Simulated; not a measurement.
Base system: BaAg2GeS4 (space group I-42m, No. 121; a = 6.846 Å, c = 8.279 Å). Axes: x, y, z lie along a, b, c of the conventional cell.

Level of theory: DFT with PBE, PAW potentials and a 420 eV plane-wave cutoff, no SOC.

Strains are applied to the cell and any free atomic positions relax; under biaxial strain the out-of-plane vector relaxes too.

One change was made to it. Results:

| quantity | base | after |
|---|---|---|
| pressure (mean of the normal stresses, compression positive) | 0.00 GPa | 0.66 GPa |
| electron mass | 0.27 mₑ along c, 0.18 mₑ across (at Γ) | 0.25 mₑ out of plane, 0.19 mₑ in plane (at Γ) |

### Question
Name the change that was made.
A) biaxial strain −1.50 %, plane normal [001], relaxed out of plane
B) biaxial strain −3.00 %, plane normal [001], relaxed out of plane
C) biaxial strain −2.25 %, plane normal [001], relaxed out of plane

### Answer
A, biaxial strain −1.50 %, plane normal [001], relaxed out of plane. For comparison, the electron mass in the other runs: biaxial strain −3.00 %, plane normal [001], relaxed out of plane gives 0.23 mₑ out of plane, 0.19 mₑ in plane (at Γ); biaxial strain −2.25 %, plane normal [001], relaxed out of plane gives 0.24 mₑ out of plane, 0.19 mₑ in plane (at Γ).

The levels and masses belong to the bands next to the band gap. Masses are band curvatures over ±0.01 Å⁻¹ around the edge. Whether these cells are dynamically stable was not tested.
